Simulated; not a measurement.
# What biaxial strain +2.00 %, plane normal [001], relaxed out of plane does to MgTe

Base system: MgTe in the zinc blende structure (space group F-43m, No. 216; a = 6.509 Å). Axes: x, y, z lie along the cube axes.

Perturbation: tensile biaxial strain of 2.00 % in the plane normal to [001], as in epitaxy on a mismatched substrate; the out-of-plane cell vector and the atoms relax.

Method: plane-wave PAW DFT at the PBE level (unnamed code 420 eV), without spin-orbit coupling. k-mesh 9×9×9 (Γ-centred); smearing 0.05 eV (Fermi–Dirac).

```csv
quantity,base,changed,shift
volume per atom,34.48 Å³,34.89 Å³,+0.418 Å³
space group,F-43m (No. 216),I-4m2 (No. 119),–
energy relative to the base (free energy F),0 meV/atom,+2.9 meV/atom,+2.9 meV/atom
"pressure (mean of the normal stresses, compression positive)",-0.01 GPa,-0.44 GPa,-0.43 GPa
band gap,2.33 eV,2.19 eV,-0.14 eV
gap character,direct at Γ,direct at Γ,–
electron mass,0.17 mₑ (at Γ),0.17 mₑ (at Γ),–
"valence-band top at Γ (three highest levels, from the VBM)","0.00, 0.00, 0.00 eV","0.00, -0.12, -0.12 eV",–
out-of-plane strain,–,-2.72 %,–
ratio −ε⊥/ε∥,–,1.36,–
mean in-plane stress (compression positive),–,-0.7 GPa,–
```

Final structure (turned so that z lies along the plane normal):

```yaml
crystal:
  lattice:
    - [4.69488, 0.00000, 0.00000]
    - [0.00000, 4.69488, 0.00000]
    - [2.34744, -2.34744, 3.16622]
  atoms:
    - { symbol: Mg, position: [0.00000, 0.00000, 0.00000] }
    - { symbol: Te, position: [0.75000, 0.75000, 0.50000] }
```

With Te present, leaving out spin-orbit coupling can change the band edges. Effective masses come from finite differences of ±0.01 Å⁻¹. Whether these cells are dynamically stable was not tested. k-point labels follow each cell's own Brillouin zone.
